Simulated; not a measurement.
Data:

```xyz
12
Lattice="4.7640 -0.0462 0.0530 -0.0462 4.9222 -0.0150 0.0818 -0.0232 7.5207" Properties=species:S:1:pos:R:3 pbc="T T T"
Te     4.6727     4.7565     3.7906
Te     2.5342     2.2778     5.6732
Te     0.0834     0.0970     0.0028
Te     2.2601     2.5619     1.8921
O      3.5371     4.2017     2.3580
O      3.1485     1.2297     4.2009
O      1.3100     0.5931     6.0894
O      1.6558     3.6761     0.4626
O      1.1392     3.1016     3.3385
O      0.6718     1.2132     1.4354
O      3.6879     1.7187     7.0914
O      4.0562     3.7014     5.2569
```

No spin polarisation.

All numbers come from PBEsol, scalar-relativistic without spin-orbit coupling. Γ-centred 6×6×4 mesh, Fermi–Dirac width 0.05 eV.

Problem. Predict the gap character and stress.

Solution. The gap character is indirect, k = (1/3, 0, -1/4) in the run's primitive reciprocal basis → Γ–T (50 % along) and the stress (xx, yy, zz, yz, xz, xy; compression positive) is (0.02, -0.52, -0.77, 0.17, -0.63, 1.28) GPa.

Spin-orbit coupling, missing from the scalar runs, can matter with Te. The cells carry an imposed strain or load. Stability against distortions was not tested. The cell was made from TeO2 (space group P4_12_12, No. 92) by this change: strain tensor (xx, yy, zz, yz, xz, xy) = (−1.50, +1.77, +0.69, −0.31, +1.10, −0.96) %.
